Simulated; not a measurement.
Related cells compared by their work function (top / bottom face where they differ).

Cell A: a slab of Rh (fcc, Fm-3m) cut along (111), 34 atoms, hexagonal cell of 5.42 Å (25.4 Å²), symmetry Cm within 0.02 Å, 17.6 Å thick under 16 Å of vacuum, in-plane vectors held at the crystal's; planes from bottom to top: Rh4 × 8 | O | H; added, foreign or displaced atoms, above the top plane: OH bound through O to 2 Rh at 2.13 Å; spin state with PBE: run without spin, k-point mesh 8×8×1.
```
Rh32HO
1.0
    5.41916     0.00000     0.00000
    2.70958     4.69313     0.00000
    0.00000     0.00000    33.59092
Rh O H
32 1 1
Direct
  0.83037   0.32731   0.23912
  0.33025   0.32724   0.23914
  0.83021   0.82720   0.23911
  0.33032   0.82736   0.23912
  0.99700   0.99399   0.30362
  0.49695   0.99392   0.30363
  0.99693   0.49394   0.30363
  0.49698   0.49397   0.30364
  0.16365   0.16064   0.36916
  0.66365   0.16050   0.36909
  0.16351   0.66064   0.36909
  0.66355   0.66054   0.36913
  0.82978   0.32765   0.43527
  0.33016   0.32715   0.43520
  0.83028   0.82728   0.43523
  0.33066   0.82677   0.43527
  0.99713   0.99412   0.50120
  0.49754   0.99388   0.50130
  0.99689   0.49453   0.50130
  0.49706   0.49406   0.50111
  0.16335   0.16034   0.56718
  0.66304   0.16122   0.56709
  0.16423   0.66004   0.56709
  0.66450   0.66149   0.56769
  0.82975   0.32587   0.63232
  0.32933   0.32632   0.63245
  0.82738   0.82437   0.63497
  0.32888   0.82674   0.63232
  0.99359   0.99059   0.69660
  0.49637   0.99655   0.69937
  0.99955   0.49336   0.69937
  0.50020   0.49720   0.69625
  0.22381   0.22080   0.74792
  0.31207   0.30910   0.76334
```

Cell B: a slab of Rh (fcc, Fm-3m) cut along (111), 10 atoms, hexagonal cell of 2.71 Å (6.4 Å²), symmetry Cm within 0.02 Å, 17.5 Å thick under 16 Å of vacuum, in-plane vectors held at the crystal's; planes from bottom to top: Rh × 8 | HO; added, foreign or displaced atoms, above the top plane: OH bound through O to 2 Rh at 2.14 Å; spin state with PBE: run without spin, k-point mesh 20×20×1.
```yaml
crystal:
  lattice:
    - [2.70958, 0.00000, 0.00000]
    - [1.35479, 2.34656, 0.00000]
    - [0.00000, 0.00000, 33.59092]
  atoms:
    - { symbol: Rh, position: [0.63790, 0.61724, 0.23873] }
    - { symbol: Rh, position: [0.97141, 0.95108, 0.30335] }
    - { symbol: Rh, position: [0.30421, 0.28368, 0.36874] }
    - { symbol: Rh, position: [0.63814, 0.61713, 0.43485] }
    - { symbol: Rh, position: [0.97391, 0.95359, 0.50071] }
    - { symbol: Rh, position: [0.30386, 0.28520, 0.56655] }
    - { symbol: Rh, position: [0.62371, 0.60287, 0.63276] }
    - { symbol: Rh, position: [0.98216, 0.96140, 0.69785] }
    - { symbol: O, position: [0.45468, 0.43396, 0.74702] }
    - { symbol: H, position: [0.64789, 0.62719, 0.75854] }
```

Plane-wave PAW calculations with the program, its default PAW set, cutoff 420 eV, 500 eV for r2SCAN. The structures are at rest with PBE, within the held lattices; other levels are single points on them. Neutral cells; Fermi-Dirac smearing of at most 0.10 eV in the solids, energies taken to zero width. The lattices are those relaxed with PBE, so at other levels the solids can be strained, which adds to the spread. Larger cells are relaxed from a start prepared with the learned potential CHGNet, on a coarser mesh till forces fall under 0.03 eV/Å, which some starts already meet. The structures are the rest points that the relaxations reached, not proven lowest. No Hubbard U is applied. Values are for these cell sizes. Spin-orbit coupling is left out. A dispersion term ran beside these levels; it doesn't touch the electrons. Vacuum level less Fermi level; the slabs are metallic.

### Question
What does PBE give for the work function (top / bottom face where they differ) of each cell (eV)?

### Answer
```tsv
cell	PBE
A	4.60 / 5.15
B	4.74 / 5.14
```

With PBE the top face's value of B exceeds that of A by 0.14 eV.

### Question
And at the other levels?

### Answer
```json
[
 {"system": "A", "r2SCAN": "4.67 / 5.14"},
 {"system": "B", "r2SCAN": "4.93 / 5.13"}
]
```

With r2SCAN the top face's value of B exceeds that of A by 0.26 eV.
